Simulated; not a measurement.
Consider a (0001) superlattice of 6 layers of ZnO and 6 of CdO (both in the wurtzite type), in-plane lattice that of CdO strained by -1 %; the cell holds Zn6O12Cd6 (CdO held in this type, which need not be the stable form).

The numbers are results of PBE (plane waves to 420 eV, PAW), not measurements. No spin–orbit coupling; PBE gaps are too small against experiment. Its k-point mesh 12×12×1, Fermi–Dirac width 0.01 eV.

Task: Predict its period and gap.

Result: 
- period: 31.46 Å
- in-plane lattice vector: 3.633 Å
- strain of bulk ZnO held on this lattice, in plane and along the normal: +10.79 %, then -19.05 % (far past the linear elastic range, so this coherent superlattice is hypothetical)
- PBE gap of the superlattice over the mesh and listed points off it: none (filled and empty states meet, so PBE makes it metallic)
